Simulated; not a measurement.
zinc blende CdTe, (111) cell, strained to CdSe (held in plane at the lattice of CdSe): strain -6.40 and -6.40 % in plane, +5.11 % along the normal after relaxing.

```xyz
6
Lattice="4.3813 0.0000 0.0000 -2.1906 3.7943 0.0000 0.0000 0.0000 12.0519" Properties=species:S:1:pos:R:3 pbc="T T T"
Cd     0.0000     0.0000     0.0927
Te     0.0000     0.0000     2.9203
Cd     0.0000     2.5295     4.1100
Te     0.0000     2.5295     6.9376
Cd     2.1906     1.2648     8.1273
Te     2.1906     1.2648    10.9549
```

Levels used, each named beside its values: PBE (plane waves to 420 eV, PAW); r2SCAN (plane waves to 500 eV, PAW); PBE with spin-orbit coupling (plane waves to 420 eV, PAW); HSE06 (plane waves to 420 eV, PAW); HSE06 with spin-orbit coupling (plane waves to 420 eV, PAW). Geometries and values that name no level are of the first. Values not marked SOC have no spin–orbit coupling. Its k-point mesh 9×9×3, Fermi–Dirac width 0.01 eV. HSE06 ran on meshes of its own (6×6×2); its edges and gaps are taken over the mesh and over extra points off it, mostly where PBE has its edges.

All levels ran on one geometry.

| level | mesh | gap (eV) | valence edge over the mean potential (eV) | conduction edge (eV) |
|---|---|---|---|---|
| PBE | 9×9×3 | 0.37 | 0.62 | 0.99 |
| r2SCAN | 9×9×3 | 0.83 | 0.39 | 1.21 |
| HSE06 | 6×6×2 | 1.18 | 0.16 | 1.33 |
| PBE+SOC | 9×9×3 | 0.09 | – | – |
| HSE06+SOC | 6×6×2 | 0.86 | 0.48 | 1.34 |
